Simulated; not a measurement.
**WS2: response to strain**

The parent structure is WS2 (space group P6_3/mmc, No. 194; a = 3.1147 Å, c = 11.7724 Å; layered, stacked along the Cartesian z axis). Axes: x lies along a and z along c of the hexagonal cell.

Strains are applied to the cell and any free atomic positions relax.

Calculations: plane-wave PAW DFT at the PBEsol-D3(BJ) level (unnamed code 420 eV), without spin-orbit coupling.

Notes on the quantities. energy relative to the base: free energy F; pressure: mean of the normal stresses, compression positive.

| case | energy relative to the base | largest internal atomic displacement | pressure | band gap |
|---|---|---|---|---|
| base | 0 meV/atom | – | 0.00 GPa | 0.65 eV |
| tensor shear ε_xz = +2.00 % | +2.7 meV/atom | 0.062 Å | 0.19 GPa | 0.65 eV |
| tensor shear ε_xz = +0.67 % | +0.3 meV/atom | 0.020 Å | 0.02 GPa | 0.66 eV |
| tensor shear ε_xz = +1.67 % | ? | ? | ? | 0.65 eV |
| tensor shear ε_xz = +1.33 % | +1.2 meV/atom | 0.040 Å | 0.09 GPa | 0.65 eV |
| tensor shear ε_xz = +1.00 % | +0.7 meV/atom | 0.029 Å | 0.05 GPa | 0.66 eV |
| tensor shear ε_xz = +0.33 % | +0.1 meV/atom | – | 0.01 GPa | 0.66 eV |

Complete the table.


- tensor shear ε_xz = +1.67 %, energy relative to the base: +1.9 meV/atom
- tensor shear ε_xz = +1.67 %, largest internal atomic displacement: 0.051 Å
- tensor shear ε_xz = +1.67 %, pressure: 0.12 GPa

Spin-orbit coupling, missing from the scalar runs, can matter with W. Whether these cells are dynamically stable was not tested.
